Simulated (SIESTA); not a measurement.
A self-consistent single point of Sr (Fm-3m, 1 atom in the cell) with SIESTA.

Level of theory: SIESTA with GGA PBE, numerical atomic orbitals DZP, PseudoDojo PBE standard norm-conserving potentials (rewritten from UPF to PSML).

The change in words: lattice scaled by 0.98. Reference geometry:
```yaml
crystal:
  lattice:
    - [0.00000, 2.96383, 2.96383]
    - [2.96383, 0.00000, 2.96383]
    - [2.96383, 2.96383, 0.00000]
  atoms:
    - { symbol: Sr, position: [0.00000, 0.00000, 0.00000] }
```

Reference input (self-consistent single point, DFT, GGA PBE, numerical atomic orbitals DZP, PseudoDojo PBE standard norm-conserving potentials (rewritten from UPF to PSML)): XC.functional = GGA; XC.authors = PBE; potentials = PseudoDojo PBE standard; PAO.BasisSize = DZP; PAO.EnergyShift = 0.01 Ry; MeshCutoff = 400 Ry; kgrid.MonkhorstPack = 8 8 8; OccupationFunction = FD; ElectronicTemperature = 100 meV; MaxSCFIterations = 150; SCF.Mixer.Method = Broyden; SCF.Mixer.Weight = 0.2. This run's input differs from it in these lines:

```diff
@@ -11,5 +11,5 @@
 %block LatticeVectors
-     0.000000000    2.963832000    2.963832000
-     2.963832000    0.000000000    2.963832000
-     2.963832000    2.963832000    0.000000000
+     0.000000000    2.904555000    2.904555000
+     2.904555000    0.000000000    2.904555000
+     2.904555000    2.904555000    0.000000000
 %endblock LatticeVectors
```

Log, with long lists cut:

```
        iscf     Eharris(eV)        E_KS(eV)     FreeEng(eV)     dDmax    Ef(eV) dHmax(eV)
   scf:    1     -927.182786     -930.019480     -930.047238  0.557174 -2.790264  1.996381
   scf:    2     -930.067256     -930.043713     -930.071014  0.058348 -2.807582  1.496370
   scf:    3     -930.099063     -930.074045     -930.100185  0.153150 -2.857562  0.032370
   scf:    4     -930.074125     -930.074086     -930.100197  0.003733 -2.859679  0.004270
   scf:    5     -930.074100     -930.074093     -930.100198  0.000614 -2.860671  0.003236
   [... 2 lines left out ...]
   scf:    8     -930.074108     -930.074105     -930.100200  0.000266 -2.862611  0.001214
   scf:    9     -930.074109     -930.074107     -930.100200  0.000194 -2.862957  0.000853
   scf:   10     -930.074110     -930.074108     -930.100200  0.000128 -2.863196  0.000604
   scf:   11     -930.074110     -930.074109     -930.100200  0.000095 -2.863355  0.000438
SCF Convergence by DM+H criterion
max |DM_out - DM_in|         :     0.0000950468
max |H_out - H_in|      (eV) :     0.0004384233
SCF cycle converged after 11 iterations

Using DM_out to compute the final energy and forces

siesta: E_KS(eV) =             -930.0741

siesta: E_KS - E_eggbox =      -930.0741

siesta: Atomic forces (eV/Ang):
     1    0.000000    0.000000   -0.000000
   Tot    0.000000    0.000000   -0.000000
   Max    0.000000
   Res    0.000000    sqrt( Sum f_i^2 / 3N )
   Max    0.000000    constrained

Stress tensor Voigt[x,y,z,yz,xz,xy] (kbar):      -74.33      -74.33      -74.33       -0.00       -0.00       -0.00
(Free)E + p*V (eV/cell)     -927.8266
Target enthalpy (eV/cell)     -930.1002

siesta: Program's energy decomposition (eV):
siesta: FreeEng =      -930.100200

siesta: Stress tensor (static) (eV/Ang**3):
siesta:    -0.046392   -0.000000   -0.000000
siesta:    -0.000000   -0.046392   -0.000000
siesta:    -0.000000   -0.000000   -0.046392

siesta: Cell volume =         49.008207 Ang**3

siesta: Pressure (static):
siesta:                Solid            Molecule  Units
siesta:           0.00050527          0.00050527  Ry/Bohr**3
siesta:           0.04639209          0.04639209  eV/Ang**3
siesta:          74.32832407         74.32832407  kBar
```

The run converged in 11 iterations. Against the reference run the free energy goes up by 119 meV/atom and the pressure goes from 5.15 to 7.43 GPa.

The starting cell comes from a database of computed structures (which also holds hypothetical and non-ambient phases and stackings), without a prior relaxation at this level. Its lattice was rescaled by a random factor within 2.5 % of one. For this run, on top of that: lattice scaled by 0.98. The DZP basis here has only 9 functions, of s and p type, with no d functions, which strontium needs. It is too small for this metal: both pressures, and the rise in energy on compression, come out far too high, and they shouldn't be read as strontium's real response or as the PBE limit. With a pressure of about 7 GPa the cell is away from its equilibrium volume at this level.
